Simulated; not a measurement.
The first run of each system starts from parallel moments on all its atoms from V to Ni; any other order comes from its own run or couplings.

Input:

```
MnSi
1.0
    4.48425     0.00000     0.00000
    0.00000     4.48425     0.00000
    0.00000     0.00000     4.48425
Mn Si
4 4
Cartesian
  1.63020   0.61192   3.87233
  0.61192   3.87233   1.63020
  3.87233   1.63020   0.61192
  2.85405   2.85405   2.85405
  2.93369   3.79269   0.69156
  3.79269   0.69156   2.93369
  0.69156   2.93369   3.79269
  1.55056   1.55056   1.55056
```

Space group of this cell: P2_13. The cell is taken as given; by PBEsol its mean pressure is -2.1 GPa.

Signs of the converged moments (0: under 0.4 μB), in the order of the atoms: + + + + 0 0 0 0.

Imposed collinear ferromagnetic reference state. Couplings at constrained moments on a 10×10×10 mesh. Fermi-Dirac width 0.1 eV. Tables hold the largest couplings alone. The code flags the spin-wave stiffness as unsettled on this mesh, so distant couplings and the temperatures carry a mesh error.

J is given for unit vectors with both (i,j) and (j,i) in the sum; positive is ferromagnetic.

Give the site moments and the largest exchange couplings that the program with PBEsol yields.

Moments (μB, in spheres of 0.41 times each site's shortest bond): Mn1 0.86, Mn2 0.86, Mn3 0.86, Mn4 0.86.

```tsv
site	partner	distance (Å)	neighbours	J (meV)
Mn1	Mn2	2.75	2	6.51
Mn1	Mn3	2.75	2	6.51
Mn1	Mn4	2.75	2	6.51
Mn2	Mn3	2.75	2	6.51
Mn2	Mn4	2.75	2	6.51
Mn3	Mn4	2.75	2	6.51
Mn1	Mn2	5.26	2	-0.65
Mn1	Mn3	5.26	2	-0.65
Mn1	Mn4	5.26	2	-0.65
Mn2	Mn3	5.26	2	-0.65
```

Is this order stable, and what ordering temperature do its couplings give?

The imposed order is stable against small rotations, though it was not shown to be the lowest; its couplings give 95 K (Tyablikov) and 250 K (mean field) for classical moments.
